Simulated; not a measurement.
# A computed series for Sn: response to strain

Base system: Sn (space group I4_1/amd, No. 141).

```yaml
crystal:
  lattice:
    - [-2.97350, 2.97350, 1.60615]
    - [2.97350, -2.97350, 1.60615]
    - [2.97350, 2.97350, -1.60615]
  atoms:
    - { symbol: Sn, position: [0.75000, 0.25000, 0.50000] }
    - { symbol: Sn, position: [0.00000, 0.00000, 0.00000] }
```

Cartesian axes are those of the cell as printed.

Strains are applied to the cell and any free atomic positions relax; under biaxial strain the out-of-plane vector relaxes too.

Computed with PBE (plane waves to 420 eV, PAW, spin-orbit coupling left out).

Candidates:
(a) biaxial strain −4.59 %, plane normal [001], relaxed out of plane
(b) strain tensor (xx, yy, zz, yz, xz, xy) = (+2.40, +0.55, +1.34, −1.24, +1.17, +0.12) %
(c) uniaxial strain ε_xx = +1.31 %

Notes on the quantities. energy relative to the base: free energy F.

### Question
Order them by energy relative to the base, lowest first.

### Answer
(c) uniaxial strain ε_xx = +1.31 % (+0.9 meV/atom), (b) strain tensor (xx, yy, zz, yz, xz, xy) = (+2.40, +0.55, +1.34, −1.24, +1.17, +0.12) % (+9.2 meV/atom), (a) biaxial strain −4.59 %, plane normal [001], relaxed out of plane (+40 meV/atom)

A biaxial case was relaxed in a doubled cell and then solved in the primitive one. Without a gap, meshes like the base's 16×16×16 leave anisotropic stresses uncertain by several tenths of a GPa, and small strain energies with them. No phonon test of stability was made.

The program is a first-principles code.
